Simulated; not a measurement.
A calculation on cubic perovskite PbTiO3 (cubic high-temperature phase) returned lattice constant a 3.935 Å, bulk modulus 193 GPa, band gap 1.92 eV.

For reference: lattice constant a 3.93 Å (measured, 0 K, cubic phase extrapolated to 0 K; as tabulated in Bilc et al. (2008), arXiv:0805.0753).

Question: Which level of theory produced these numbers?
A. PBE0
B. PBEsol+SOC
C. HSE06
D. r²SCAN

Answer: D, r²SCAN

The others give: PBEsol+SOC 3.919 Å, 190 GPa, 1.53 eV; PBE0 3.922 Å, 199 GPa, 3.42 eV; HSE06 3.923 Å, 197 GPa, 2.72 eV.

Unless a cell is named, each level is at its own relaxed cell (HSE06 12.07, PBE0 12.07, PBEsol+SOC 12.04, r²SCAN 12.19 Å³/atom).

Levels without +SOC have no spin–orbit coupling; where heavier elements are present it shifts gaps, mostly down, and can invert bands. Density-functional gaps are differences of (generalised) Kohn–Sham levels.

Caveats: the relaxation could not lower the start's symmetry, so the cell can be a saddle point above a distorted one (PBEsol+SOC, PBE0, HSE06, r²SCAN). The program's density-functional and Hartree–Fock values are scalar-relativistic unless marked +SOC, with PAW data made under PBE.
